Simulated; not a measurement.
Start from Na₂Te in the anti-fluorite structure (space group Fm-3m, No. 225; a = 7.2460 Å). Axes: x, y, z lie along the cube axes.

Level of theory: DFT with PBEsol, PAW potentials and a 420 eV plane-wave cutoff, no spin-orbit coupling.

Modification: a pure shear with ε_xy = ε_yx = 0.0200, atoms relaxed at fixed cell.

### Question
Predict the stress tensor and what it implies for the stiffness.

### Answer
Stress of the strained cell less that of the base (GPa, compression positive):
```
   0.01   -0.48    0.00
  -0.48    0.01    0.00
   0.00    0.00    0.03
```

Then −Δσ/γ with γ = 2ε = 0.0400 gives secant stiffness values (nonlinear terms included at this strain): C66 ≈ 12 GPa.

Stability against distortions was not tested.
